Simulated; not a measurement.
System: PbF4 (I4/mmm, No. 139). Method: PBEsol (plane waves, PAW).

Settings: plane-wave cutoff 500 eV, 14×14×14 k mesh, Fermi–Dirac smearing 0.05 eV, scalar-relativistic PAW data made under PBE.

Cell (relaxed at this level):

```
PbF4
1.0
   -2.15853     2.15853     4.16606
    2.15853    -2.15853     4.16606
    2.15853     2.15853    -4.16606
Pb F
1 4
Direct
  0.00000   0.00000   0.00000
  0.76324   0.76324   0.00000
  0.23676   0.23676   0.00000
  0.50000   0.00000   0.50000
  0.00000   0.50000   0.50000
```

Predict the band gap.


band gap: 2.10 eV (on the SCF k mesh)

Note: the volume lies 7 % above that of the published cell.

Spin–orbit coupling is not included; with these elements it can move the gap by several tenths of an eV or more.

Static lattice: no zero-point or thermal effects.
